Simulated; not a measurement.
## metastable 2H silicon carbide: the defect H interstitial started at a bond centre

Calculation: PBE, PAW (plane waves to 420 eV). The supercell holds 96 host sites (3×2×2 repeats of the orthorhombic setting of the hexagonal cell), with a 2×2×2 shifted k-point sampling for the final energies. Site at the start: bond centre of Si and C, 1.91 Å. Charged cells carry a point-charge image correction with potential alignment at far atoms. Dielectric constants: PBE linear response of the host. Host gap at this level: 2.31 eV. A cell of this size leaves errors of a few tenths of an eV. Levels are measured in PBE's own, too narrow, gap. Spin–orbit coupling is left out. Each state is the lowest found from its start.

Formation energies E_f are given with the Fermi level at the valence-band maximum. Chemical conditions: C-rich (Δμ(H) = -0.32 eV, bounded by CH4 molecule; only phases computed here count, gases as isolated molecules at 0 K); Si-rich (Δμ(H) = -0.22 eV, bounded by CH4 molecule; only phases computed here count, gases as isolated molecules at 0 K). Reference phases: H: H2 molecule in a box.

The name describes the start; the neighbours show where the added atom ended.

| charge | moment (μB) | largest move off a lattice site (Å) | neighbours of the added atom at the end (Å) | image correction with alignment (eV) | E_f, C-rich (eV) | E_f, Si-rich (eV) |
|---|---|---|---|---|---|---|
| +1 | not spin-polarised | 0.65 | C 1.09, Si 1.72, Si 2.35, Si 2.37, Si 2.41 | 0.20 | 1.49 | 1.39 |
| 0* | 1.0 | 0.47 | C 1.16, Si 1.62, Si 2.35, Si 2.35, Si 2.35 | – | – | – |
| −1† | not spin-polarised | 0.86 | Si 1.43, C 1.70, Si 2.41, Si 2.42, Si 2.42 | 0.14 | – | – |

* At this level the carrier isn't localised at the defect: at charge 0 electrons occupy the conduction band. Such a state is shallow or no state of the defect, and this cell gives it no level.

† Not settled in this cell, so no level is given: charge −1: level within 0.1 eV of a band edge or past it.

Not the lowest form: the same atoms on another site or from another start ended lower, by 2.44 eV at charge −1, and lower at charge 0 too. The missing levels are thus a finding for this configuration alone, not for hydrogen in this host.

Flagged in the runs: a doubtful potential alignment, a host whose relaxation on this sampling wasn't shown to rest.
